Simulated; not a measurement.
Consider interstitial Sb in silicon strained by +1.5 % along x and y, z held, charge state +1. The step: a concerted move, in which Si travels most; the atom moves 1.66 Å along (0.10, -0.27, -0.08) of the unit cell; at the start the Sb atom holds a host Si site and a host atom stands off its site; the moving atom starts with neighbours Sb at 2.76; Si at 2.35, 2 Si at 2.40, Si at 2.54, Si at 2.57, Si at 3.00 Å and ends with Sb at 2.64; Si at 2.37, 2 Si at 2.72, 2 Si at 2.77, Si at 2.78 Å. DFT values are from the program (plane-wave PAW, 420 eV unless said) in a cell of 64 host sites, spin-restricted, static, with no finite-size correction. The charge state is imposed; whether it is stable for some Fermi level was not computed. Sites that were not tried may lie lower. The start lies 0.13 eV above the end of this step (PBE, 2×2×2 mesh). For the PBE band: the saddle point's order was not checked.

```json
[
 {"Level": "CHGNet universal potential (has no charge state), its own band", "Forward barrier (eV)": "0.09", "Cost of the band or of the saddle's single point": "-"},
 {"Level": "PBE, a 2×2×2 k-point mesh shifted by half a step, band relaxed", "Forward barrier (eV)": "0.30", "Cost of the band or of the saddle's single point": "roughly 70 core-minutes"},
 {"Level": "PBE, a 3×3×3 k-point mesh shifted by half a step, same geometries", "Forward barrier (eV)": "0.30", "Cost of the band or of the saddle's single point": "around 6 core-minutes (rough)"}
]
```

The program is an electronic-structure code.
